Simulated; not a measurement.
rock salt PbSe, (001) cell, strained to PbS +3.0% (held in plane at the lattice of PbS strained by +3 %): strain -0.44 and -0.44 % in plane, +0.06 % along the normal after relaxing.

```xyz
4
Lattice="4.3769 0.0000 0.0000 0.0000 4.3769 0.0000 0.0000 0.0000 6.2211" Properties=species:S:1:pos:R:3 pbc="T T T"
Pb     0.0000     0.0000     0.0000
Se     2.1884     2.1884     0.0000
Pb     2.1884     2.1884     3.1105
Se     0.0000     0.0000     3.1105
```

Methods: PBE (plane waves to 420 eV, PAW); r2SCAN (plane waves to 500 eV, PAW); PBE with spin-orbit coupling (plane waves to 420 eV, PAW); HSE06 (plane waves to 420 eV, PAW); HSE06 with spin-orbit coupling (plane waves to 420 eV, PAW). Geometries and values that name no level are of the first. Values not marked SOC have no spin–orbit coupling. Its k-point mesh 7×7×5, Fermi–Dirac width 0.01 eV. HSE06 ran on meshes of its own (5×5×3, 4×4×3); its edges and gaps are taken over the mesh and over extra points off it, mostly where PBE has its edges.

All levels ran on one geometry.

```tsv
level	mesh	gap (eV)	valence edge over the mean potential (eV)	conduction edge (eV)
PBE	7×7×5	0.41	2.86	3.27
r2SCAN	7×7×5	0.70	2.70	3.40
HSE06	5×5×3	0.82	2.58	3.40
PBE+SOC	7×7×5	0.09	–	–
HSE06+SOC	4×4×3	0.26	2.59	2.85
```
